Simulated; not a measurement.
The parent structure is an 8-atom supercell of FeSi (space group P2_13, No. 198; a = 4.4035 Å; non-magnetic) at its relaxed geometry.

The values are results of PBEsol, PAW, 420 eV (no spin-orbit coupling), not measurements.

Base values:

| Item | Result |
|---|---|
| Pressure | -0.1 GPa |

Now apply this change: one Fe atom is removed, atoms relaxed at fixed cell, starting from a slightly rattled geometry.

**Question.** How does this affect the pressure?

**Answer.** The pressure falls by 7.1 GPa, from -0.1 GPa to -7.2 GPa.

Other magnetic orders, which the real material may have, were not ruled out. In so small a cell the defect repeats every few ångströms: this is an ordered compound, not a dilute defect. Starting moments died away, wholly or in part, for the base; another magnetic solution may exist. Spin-polarised in the final run: Fe vacancy; the other runs are not. The defect cell is spin-polarised and ends with 2.0 μB.
